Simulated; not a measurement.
Take InP in the zinc blende structure (space group F-43m, No. 216; a = 5.959 Å) as the base. Axes: x, y, z lie along the cube axes.

Structures relaxed with PBE (plane waves to 420 eV, PAW, without spin-orbit coupling).

Base:

Simulated powder pattern, Cu Kα, λ = 1.54184 Å (kinematic, ideal powder, no thermal factors, no anomalous dispersion; the 10 strongest lines at most, above 2 %, up to 2θ = 90°):

| 2θ (°) | I/Imax (%) | hkl |
|---|---|---|
| 25.90 | 100 | (111) |
| 29.99 | 26 | (200) |
| 42.93 | 56 | (220) |
| 50.81 | 46 | (311) |
| 53.25 | 6.9 | (222) |
| 62.32 | 8.9 | (400) |
| 68.65 | 18 | (331) |
| 70.69 | 8.5 | (420) |
| 78.65 | 18 | (422) |
| 84.47 | 14 | (333) |

Now apply this change: uniaxial strain ε_xx = −1.09 %, all other strain components held at zero; the atoms relax in the strained cell.

Where do the lines fall after the change?


Simulated powder pattern, Cu Kα, λ = 1.54184 Å (kinematic, ideal powder, no thermal factors, no anomalous dispersion; the 10 strongest lines at most, above 2 %, up to 2θ = 90°):

```
2θ (°)  I/Imax (%)    hkl
------  ----------  -----
25.99          100  (111)
29.99           17  (020)
30.33          8.4  (200)
42.93           19  (022)
43.17           37  (220)
50.87           31  (131)
51.31           15  (311)
53.46          6.9  (222)
69.06           12  (331)
78.83           12  (242)
```

The indices refer to the base's conventional cell; one index is shown for lines that coincide. The space group is now I-4m2 (No. 119).

Whether these cells are dynamically stable was not tested.

The program is a first-principles code.
